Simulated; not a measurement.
Consider these faces of rock-salt ZrC, relaxed from ideal cuts in 1x1 cells: (100), (110), (210), (211), (221).

All values below come from PBE (plane waves to 420 eV, PAW).

Task: Put the candidates in order of surface energy, lowest first, for PBE.

Result: (100) (1.59 J/m²), (210) (2.42 J/m²), (110) (3.23 J/m²), (211) (3.59 J/m²), (221) (3.73 J/m²)
